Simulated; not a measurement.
Subject: the energy of the reaction as written. Reaction: 6 S (Fddd) + 3 Mo (bcc) → cell A. A negative value means that the right-hand side lies lower.

Cell A: a sheet of composition Mo3S6, 9 atoms, hexagonal cell of 5.61 Å (27.2 Å²), symmetry P31m within 0.02 Å, 3.3 Å thick under 16 Å of vacuum, in-plane vectors relaxed; planes from bottom to top: S3 | Mo3 | S3, its two faces unlike (dipole correction applied); a model cell; spin state with PBE: run without spin, k-point mesh 6×6×1.
```yaml
crystal:
  lattice:
    - [5.60765, 0.00000, 0.00000]
    - [-2.80382, 4.85636, 0.00000]
    - [0.00000, 0.00000, 18.99332]
  atoms:
    - { symbol: Mo, position: [0.00000, 0.95736, 0.49815] }
    - { symbol: S, position: [0.33333, 0.33333, 0.57436] }
    - { symbol: S, position: [0.34039, 0.00706, 0.41677] }
    - { symbol: Mo, position: [0.29069, 0.66667, 0.49815] }
    - { symbol: S, position: [0.66667, 0.00000, 0.57436] }
    - { symbol: S, position: [0.65961, 0.66667, 0.41677] }
    - { symbol: Mo, position: [0.70931, 0.37598, 0.49815] }
    - { symbol: S, position: [0.00000, 0.66667, 0.58810] }
    - { symbol: S, position: [0.00000, 0.32627, 0.41677] }
```

Reference: S (Fddd), 32 atoms in the cell, k-point mesh 4×4×4 on the run's own vectors. Conventional cell: a = 10.3249 Å, b = 12.6972 Å, c = 24.3792 Å, α = β = γ = 90.00°.

Reference: Mo (bcc, Im-3m), 1 atom in the cell; spin state with PBE: run without spin, k-point mesh 26×26×26 on the run's own vectors. Conventional cell: a = 3.131 Å, b = 3.131 Å, c = 3.131 Å, α = 90.00°, β = 90.00°, γ = 90.00°.

Plane-wave PAW calculations with the program, its PAW set soft_1, cutoff 500 eV. The structures are at rest with PBE+D3(BJ); other levels are single points on them. Neutral cells; Fermi-Dirac smearing of at most 0.10 eV in the solids, energies taken to zero width. The lattices are those relaxed with PBE+D3(BJ), so at other levels the solids can be strained. Larger cells are relaxed from a start prepared with the learned potential CHGNet, on a coarser mesh till forces fall under 0.03 eV/Å, which some starts already meet. A dispersion term (D3(BJ), or D4 for r2SCAN) was computed beside these levels and is taken off wherever the name lacks it. No zero-point or thermal terms. Cells are local rest points, mostly with their start's symmetry. No Hubbard U is applied. Cell A has symmetry P31m within 0.02 Å and got no random move, so less symmetric positions, which may lie lower, weren't tried.

What value does r2SCAN give?

-6.81 eV, for 6 S (Fddd) + 3 Mo (bcc) → cell A.

How does the value move when the D4 dispersion term is added to r2SCAN?


```
Level      value (eV)  less r2SCAN
---------  ----------  -----------
r2SCAN+D4       -6.51         0.30
```

The levels shown span 0.30 eV, from r2SCAN (-6.81) to r2SCAN+D4 (-6.51).
